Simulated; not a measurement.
For HfC (model structure, within 0.1 Å of P6₃/mmc, No. 194, 4 atoms in the cell), LDA (plane waves, PAW) gives:

| Quantity | Value |
|---|---|
| bulk modulus | 202 GPa |
| cohesive energy | 8.92 eV/atom |

Question: What does r²SCAN (plane waves, PAW) give for the same quantities?

Answer: 
- bulk modulus: 192 GPa (shrinks by 5.0 %)
- cohesive energy: 7.82 eV/atom (decreases by 1.10 eV/atom)

Changes are worked out from the printed values.

Unless a cell is named, each level is at its own relaxed cell (LDA 14.17, r²SCAN 14.78 Å³/atom).

Levels without +SOC leave out spin–orbit coupling, which shifts energies and cells of such heavy elements.

Caveats: the bulk modulus is −V dP/dV from two relaxed cells at ±2 % in volume (LDA, r²SCAN). The program's density-functional and Hartree–Fock values are scalar-relativistic unless marked +SOC, with PAW data made under PBE.

A model structure was made by putting elements into a prototype or built by hand; it is no filed structure, need not be a known phase, and can be a saddle point held by its symmetry.
